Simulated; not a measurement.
Seebeck coefficient (μV/K, mean over directions) of p-type AlP (F-43m) against carrier density, r2SCAN with spin-orbit coupling, rigid bands. Computed gap 1.91 eV; densities at which minority carriers matter at this gap, or further valleys turn the trend, are left out. Conductivity mass 0.69 mₑ (harmonic mean over directions), N_v = 5.7e19 cm⁻³ at 300 K.

```csv
hole density,300 K,500 K
1e16 cm⁻³,990,1061
1e17 cm⁻³,792,863
1e18 cm⁻³,?,664
3e18 cm⁻³,?,570
1e19 cm⁻³,397,466
3e19 cm⁻³,305,373
1e20 cm⁻³,210,?
3e20 cm⁻³,133,185
1e21 cm⁻³,66,103
```

**Question.** Some entries are withheld; supply them.

**Answer.** 
- 1e18 cm⁻³, 300 K: 594
- 3e18 cm⁻³, 300 K: 499
- 1e20 cm⁻³, 500 K: 272

Rigid bands with a gap fixed in temperature, one relaxation time for all states, no polarons or phonon drag, and whether or not such doping can be reached.
